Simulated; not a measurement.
Pressure series in FeGe2

Start from FeGe₂ (space group I4/mcm, No. 140; a = 5.928 Å, c = 4.914 Å; ferromagnetic; a cell from a computed database, its experimental status unchecked).

Cell and atoms are relaxed at each pressure.

All numbers come from r2SCAN, scalar-relativistic without spin-orbit coupling, earlier PAW set.

Notes on the quantities. enthalpy: H = E + PV relative to the base's energy.

```
case                    enthalpy  lattice parameter a  largest site moment
-----------------  -------------  -------------------  -------------------
base                           –              5.928 Å              2.00 μB
pressure −1 GPa    -0.09 eV/atom              5.951 Å              2.06 μB
pressure 0.9 GPa   +0.08 eV/atom           (withheld)              1.93 μB
pressure 2.1 GPa   +0.19 eV/atom              5.876 Å              1.84 μB
pressure 4.5 GPa   +0.39 eV/atom              5.833 Å           (withheld)
pressure 9 GPa     +0.78 eV/atom              5.772 Å              1.60 μB
pressure 15 GPa    +1.27 eV/atom              5.709 Å              1.51 μB
pressure 22.5 GPa  +1.86 eV/atom              5.644 Å              1.42 μB
pressure 30 GPa    +2.44 eV/atom              5.588 Å              1.36 μB
```

Question: What belongs in the blanks?

Answer: 
- pressure 0.9 GPa, lattice parameter a: 5.905 Å
- pressure 4.5 GPa, largest site moment: 1.73 μB

The magnetic state is the one reached from the starting moments; the real material's order can differ, and small cells can't hold many antiferromagnetic ones. Load acts through the strain it causes; cell and atoms are relaxed under it. Whether these cells are dynamically stable was not tested. Competing high-pressure phases were not computed.
